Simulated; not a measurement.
Base system: Cd in the hcp (Mg type) structure (space group P6_3/mmc, No. 194; a = 3.0159 Å, c = 5.8216 Å).

It is then changed as follows: a hydrostatic pressure of 9 GPa.

Levels (PAW, earlier PAW set): PBE (420 eV, without spin-orbit coupling); r2SCAN (500 eV, spin-orbit coupling left out).

The geometry is relaxed with PBE.

```
Quantity        Value
------------  -------
PBE pressure  9.0 GPa
```

### Question
What does r2SCAN give at this geometry for the pressure?

### Answer
The pressure falls by 2.6 GPa, from 9.0 GPa to 6.4 GPa.

Single points use the geometry relaxed with PBE. Their cutoffs differ, which shifts pressures a little. Load acts through the strain it causes; cell and atoms are relaxed under it. No phonon test of stability was made. Competing high-pressure phases were not computed.
